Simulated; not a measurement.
## N on the 1x1 (10-10) surface of wurtzite ZnO (cut with top plane O + Zn), one in a 2x1 cell, started at the site 'hollow O'

All values below come from r2SCAN, at the PBE geometry (plane waves to 500 eV, PAW).

Model: 33-atom slab, 9.4 Å thick at the start under the adsorbate (thin: gaps and levels are the slab's own), 3x4x1 mesh, Fermi-Dirac 0.01 eV, dipole correction, single point; no symmetry held, on the structure that PBE left; spin-polarised, ending with about 1.2 μB a cell, a value that depends on the mesh; orders that need a larger cell were not tried, no spin-orbit, no U, no dispersion correction. The slab shows no gap on its mesh. The program's check for a lower electronic state was not made. At the end it is bonded to O + Zn. In PBE it is, or lies within 0.03 eV of, the lowest of the starts that converged; the order may differ at this level.

```json
{
  "energy of the end state, in which the adsorbate broke or entered a bond of the host, against ½ N2(g) at the same level": "3.63 eV",
  "work_function_of_the_top_face": "5.13 eV",
  "change_of_the_step_from_the_bottom_to_the_top_vacuum_level_against_the_clean_slab": "0.45 eV",
  "height of the binding atom over the mean of the host atoms within 0.3 Å of the top one": "1.047 Å",
  "note": "the adsorbate left its starting site by 0.8 Å",
  "cost": "very roughly 7 core-minutes"
}
```

A negative adsorption energy means that the adsorbate is more stable on the surface than in its reference.
